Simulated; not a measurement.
Here is the system:

```
CELL_PARAMETERS angstrom
     -0.03073     2.71293     2.71293
      2.71293    -0.03073     2.71293
      2.71293     2.71293    -0.03073
ATOMIC_POSITIONS crystal
  Al 0.00091 0.00091 0.00091
  P  0.74909 0.74909 0.74909
```

These are PBEsol with spin-orbit coupling, rigid bands (plane waves, PAW) values and carry that method's errors. Condition of this run: uniaxial stress along [111] of 2 GPa (compression positive) (the target of the relaxation). Cell: cell and atoms relaxed with PBEsol, then loaded as said.

Q: What conductivity effective mass do dilute electrons have at 300 K, from the conductivity averaged over directions?

A: 0.33 mₑ.

Q: Predict the hole conductivity mass (n e² τ/σ) at 300 K, with σ averaged over directions. Is it the same along [111] and across it?

A: 0.51 mₑ from the averaged σ. It differs strongly by direction: under this stress holes are much lighter along [111] than across it.

Q: And the band gap?

A: 1.33 eV at this level; semilocal functionals usually fall short of the measured gap.

Rigid bands, one relaxation time for all states, no polarons.
